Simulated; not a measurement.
Cell and atoms of liquid or glassy (it is in mid-quench) Si$_{20}$O$_{32}$C$_{6}$H$_{16}$: The frame is taken from the quench, at a set temperature of 1595 K (mean kinetic temperature of the ramp that ends there 1767 K), run with the CHGNet potential and a short-range wall. O atoms were pushed apart under 1.9 Å during the dynamics, to hinder bonds among them. The volume is set by the preparation, not predicted. It is a model cell: composition and starting density were chosen by hand, and all elements were melted together. Levels lie close to the Fermi energy in this frame, and no moments were tried. The stretch lasted under a few ps.

```xyz
74
Lattice="10.2340 0.0000 0.0000 0.0000 10.2340 0.0000 0.0000 0.0000 10.2340" Properties=species:S:1:pos:R:3 pbc="T T T"
Si     0.5700     2.0206     9.5513
Si     0.8919     8.9029     1.1748
Si     7.6408     5.7559     2.8262
Si     0.6264     5.1941    10.1521
Si     3.0202     3.3630     5.3896
Si     8.1203     8.7009     2.0383
Si     8.1449     8.2448     7.1117
Si     5.6508     4.5907     4.2409
Si     3.5674     0.7873     3.3010
Si     6.4108     6.5234     6.7994
Si     2.4995     5.5889     7.9593
Si     8.1451     0.7200     7.9633
Si     4.9617     4.4057     8.5925
Si     6.5100     0.7489     2.1035
Si     2.6664     6.0116     1.1918
Si     4.1708     8.0622     3.1977
Si     1.0461     0.8577     2.9055
Si     1.6006     1.7936     6.5889
Si     6.5540     2.6515     6.6362
Si     9.3836     7.9669     4.1620
O      3.2926     9.4435     3.6086
O      5.3772     5.7386     7.8114
O      4.7007     8.7403     1.7656
O      0.5668     2.1576     7.8747
O      3.4108     4.2655     8.0527
O      3.1348     3.5670     1.9351
O      0.9394     5.8922     1.2343
O      7.3839     7.1763     0.4605
O      3.5239     2.3144     4.0171
O      7.1729     2.7809     0.0803
O      9.2868     8.3219     5.9964
O      7.8795     6.4732     7.5345
O      1.1674     3.6161     9.9197
O      4.1641     6.1715     0.1113
O      9.4616     4.9027     9.9261
O      6.9536     9.4994     1.2357
O      2.8697     7.2085     2.4561
O      5.8818     6.0976     5.2214
O      8.2800     9.3098     8.4077
O      5.5902     2.9652     7.9172
O      5.9545     3.2368     5.1950
O      3.1711     2.3136     6.8591
O      0.8528     8.1859     4.0521
O      5.1002     0.9770     2.7203
O      6.6243     8.2842     6.6277
O      8.0005     3.1917     6.6973
O      8.9734     6.5700     3.4839
O      1.5778     6.0683     9.2728
O      9.5084     8.8087     1.2890
O      8.3162     8.9777     3.6518
O      2.1536     0.6646     0.2532
O      6.6863     1.0309     6.8929
C      4.7712     4.8445     0.3851
C      7.0343     1.9457     0.8315
C      3.5507     4.5078     1.1545
C      1.6855     0.3000     1.4009
C      3.1112     9.2338     7.5389
C      7.3144     6.9437     1.6495
H      8.5912     5.4919     9.9690
H      4.3830     8.1153     1.0108
H      5.5607     4.8773     0.9443
H      1.7924     0.5096     6.1254
H      2.1475     9.6335     7.9347
H      3.5634     8.9074     8.6147
H      1.0206     0.0693     4.1507
H      1.7451     2.0311     3.1520
H      3.1599     8.4122     6.8484
H      1.0587     2.8018     5.6260
H      8.5181     4.4983     3.0425
H      8.1238     3.8296     7.5024
H      2.0444     7.9762     0.4686
H      0.9312     7.6180     3.3132
H      3.6602     0.0345     7.3548
H      7.6069     1.0707     3.0876
```

All values below come from PBE, scalar-relativistic without spin-orbit coupling (plane waves to 420 eV, PAW). Sampling: the zone centre alone; Fermi-Dirac width 0.1 eV; no spin polarisation. One k-point is coarse where levels lie close to the Fermi energy, as here: forces can move by some tenths of an eV/Å on a denser mesh.

Problem. What static pressure (without the ions' kinetic part) does the frame have on this sampling and cutoff?

Solution. 42.5 kbar

Problem. Which atoms bear the largest forces, and how large is the r.m.s. force component?

Solution. O35 (12.61 eV/Å along [-0.99, 0.07, -0.13]), C55 (8.57 eV/Å along [-0.22, -0.82, 0.53]), C53 (7.75 eV/Å along [-0.72, 0.06, -0.69]), Si20 (7.07 eV/Å along [0.41, -0.11, 0.91]), Si4 (6.88 eV/Å along [0.69, -0.70, -0.18]), O27 (6.18 eV/Å along [0.39, 0.29, 0.87]), H61 (6.06 eV/Å along [0.84, 0.05, 0.54]), O46 (6.01 eV/Å along [0.65, 0.63, 0.42]). The r.m.s. component is 2.11 eV/Å.
